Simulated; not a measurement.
A set of cells, compared by their work function (top / bottom face where they differ).

Cell A: a slab of Al (fcc, Fm-3m) cut along (111), 30 atoms, hexagonal cell of 5.71 Å (28.3 Å²), symmetry P-3m1, 14.2 Å thick under 18 Å of vacuum, in-plane vectors held at the crystal's; planes from bottom to top: Al4C | Al4 × 5 | Al4C; added, foreign or displaced atoms, within the planes: two times C bound to 4 Al at 1.87–2.07 Å; spin state with PBE: run without spin, k-point mesh 9×9×1.
```xyz
30
Lattice="5.7150 0.0000 0.0000 2.8575 4.9493 0.0000 0.0000 0.0000 31.9110" Properties=species:S:1:pos:R:3 pbc="T T T"
Al     0.0000     0.0000     8.9935
Al     1.4399     0.8313    11.3356
Al     5.7150     1.6517    13.6227
Al     0.0000     0.0000    15.9555
Al     1.4304     0.8259    18.2883
Al     5.7150     1.6627    20.5755
Al     0.0000     0.0000    22.9175
Al     1.6113     2.3693     8.8502
Al     2.8575     3.2867    11.3356
Al     7.1421     4.1235    13.6227
Al     1.4287     2.4747    15.9555
Al     2.8575     3.2976    18.2883
Al     7.1326     4.1180    20.5755
Al     1.2462     2.5801    23.0608
Al     2.8575     0.2108     8.8502
Al     4.2751     0.8313    11.3356
Al     2.8575     1.6498    13.6394
Al     2.8575     0.0000    15.9555
Al     4.2846     0.8259    18.2883
Al     2.8575     1.6498    20.8023
Al     2.8575    -0.2108    23.0608
Al     4.1037     2.3693     8.8502
Al     5.7150     3.2996    11.1087
Al     4.2879     4.1235    13.6227
Al     4.2862     2.4747    15.9555
Al     5.7150     3.2996    18.2716
Al     4.2974     4.1180    20.5755
Al     4.4688     2.5801    23.0608
C      2.8575     1.6498    22.8718
C      5.7150     3.2996     9.0392
```

Cell B: a slab of composition Al14C2 built on Al (fcc, Fm-3m) (111), with 13 atoms on that crystal's sites, 16 atoms, oblique cell of 5.71 × 2.86 Å (14.1 Å²), symmetry P2/m, 15.3 Å thick under 17 Å of vacuum, in-plane vectors held at the crystal's; planes from bottom to top: Al | AlC | Al2 × 5 | AlC | Al; foreign atoms: two times C bound to 4 Al at 1.89–2.02 Å; spin state with PBE: run without spin, k-point mesh 9×18×1.
```yaml
crystal:
  lattice:
    - [5.71499, 0.00000, 0.00000]
    - [1.42875, 2.47466, 0.00000]
    - [0.00000, 0.00000, 31.91103]
  atoms:
    - { symbol: Al, position: [0.07814, 0.92186, 0.28326] }
    - { symbol: Al, position: [0.18240, 0.31760, 0.35752] }
    - { symbol: Al, position: [0.83694, 0.66306, 0.42553] }
    - { symbol: Al, position: [0.00000, 0.00000, 0.50000] }
    - { symbol: Al, position: [0.16306, 0.33694, 0.57447] }
    - { symbol: Al, position: [0.81760, 0.68240, 0.64248] }
    - { symbol: Al, position: [0.92186, 0.07814, 0.71674] }
    - { symbol: Al, position: [0.49319, 0.00681, 0.25982] }
    - { symbol: Al, position: [0.66571, 0.33429, 0.34675] }
    - { symbol: Al, position: [0.34603, 0.65397, 0.42814] }
    - { symbol: Al, position: [0.50000, 0.00000, 0.50000] }
    - { symbol: Al, position: [0.65397, 0.34603, 0.57186] }
    - { symbol: Al, position: [0.33429, 0.66571, 0.65325] }
    - { symbol: Al, position: [0.50681, 0.99319, 0.74018] }
    - { symbol: C, position: [0.30408, 0.69592, 0.71641] }
    - { symbol: C, position: [0.69592, 0.30408, 0.28359] }
```

Cell C: a slab of Al (fcc, Fm-3m) cut along (111), 9 atoms, hexagonal cell of 2.86 Å (7.1 Å²), symmetry P-3m1, 16.2 Å thick under 16 Å of vacuum, in-plane vectors held at the crystal's; planes from bottom to top: C | Al × 7 | C; added, foreign or displaced atoms, above the top plane and below the bottom plane: two times C bound to 3 Al at 1.94 Å; spin state with PBE: run without spin, k-point mesh 18×18×1.
```
CELL_PARAMETERS angstrom
      2.85750     0.00000     0.00000
      1.42875     2.47466     0.00000
      0.00000     0.00000    31.91103
ATOMIC_POSITIONS crystal
  Al 0.00000 0.00000 0.27804
  Al 0.33333 0.33333 0.35343
  Al 0.66667 0.66667 0.42702
  Al 0.00000 0.00000 0.50000
  Al 0.33333 0.33333 0.57298
  Al 0.66667 0.66667 0.64657
  Al 0.00000 0.00000 0.72196
  C  0.66667 0.66667 0.75395
  C  0.33333 0.33333 0.24605
```

Plane-wave PAW calculations with the program, its default PAW set, cutoff 420 eV, 500 eV for r2SCAN. The structures are at rest with PBE, within the held lattices; other levels are single points on them. Neutral cells; Fermi-Dirac smearing of at most 0.10 eV in the solids, energies taken to zero width. The lattices are those relaxed with PBE or held as stated, so at other levels the solids can be strained, which adds to the spread. Larger cells are relaxed from a start prepared with the learned potential CHGNet till forces fall under 0.03 eV/Å, which some starts already meet. No structure search was made; lower ones may exist. Values are for these cell sizes. A dispersion term ran beside these levels; it doesn't touch the electrons. Vacuum level less Fermi level; the slabs are metallic.

Task: What does PBE give for the work function (top / bottom face where they differ) of each cell (eV)?

Result: 
```json
[
 {"system": "A", "PBE": "3.79"},
 {"system": "B", "PBE": "3.60"},
 {"system": "C", "PBE": "6.79"}
]
```

With PBE the top face's value is lowest for B and highest for C.

Task: How do the other levels compare?

Result: 
```csv
cell,r2SCAN
A,3.82
B,3.61
C,6.96
```

With r2SCAN the top face's value is lowest for B and highest for C.
